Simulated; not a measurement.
**Response to strain in Cu3N**

Base system: Cu$_{3}$N (space group Pm-3m, No. 221).

```xyz
4
Lattice="3.7648 0.0000 0.0000 0.0000 3.7648 0.0000 0.0000 0.0000 3.7648" Properties=species:S:1:pos:R:3 pbc="T T T"
N      0.0000     0.0000     0.0000
Cu     1.8824     0.0000     0.0000
Cu     0.0000     0.0000     1.8824
Cu     0.0000     1.8824     0.0000
```

Cartesian axes are those of the cell as printed.

Strains are applied to the cell and any free atomic positions relax; under uniaxial strain the other cell lengths are held fixed, and under biaxial strain the out-of-plane vector relaxes too.

The values are results of PBEsol (PAW; 420 eV plane waves; scalar-relativistic without spin-orbit coupling), earlier PAW set, not measurements.

Q: Only one of these has a computed band gap under 0.05 eV. Which?
A) biaxial strain +1.24 %, plane normal [110], relaxed out of plane
B) uniaxial strain ε_yy = +2.76 %
C) uniaxial strain ε_zz = +1.48 %
D) uniaxial strain ε_zz = +2.52 %

A: A, biaxial strain +1.24 %, plane normal [110], relaxed out of plane. Computed: uniaxial strain ε_zz = +1.48 %: 0.06 eV; uniaxial strain ε_yy = +2.76 %: 0.10 eV; biaxial strain +1.24 %, plane normal [110], relaxed out of plane: under 0.05 eV; uniaxial strain ε_zz = +2.52 %: 0.09 eV

Stability against distortions was not tested. All final runs are without spin polarisation. Gaps under 0.05 eV, about the width of the smearing, are not told apart from zero, so such a value doesn't show that the strained crystal is a metal. A zero or small gap of Cu3N can be the functional's error rather than a property of the material.
